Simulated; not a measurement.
BeSO₄ (I-4, No. 82): properties by level of theory

| level (code) | lattice parameter a (Å) | c axis length (Å) |
|---|---|---|
| LDA | 4.430 | 6.865 |
| PBE-D3(BJ) | 4.484 | 6.955 |
| PBE-D4 | 4.469 | 6.954 |
| r²SCAN+rVV10 | [?] | 6.911 |

Task: What belongs in the gaps?

Result: 
- r²SCAN+rVV10, lattice parameter a (Å): 4.422

The program's density-functional and Hartree–Fock values are scalar-relativistic unless marked +SOC, with PAW data made under PBE.

The computed numbers hold no vibrational or temperature effects.
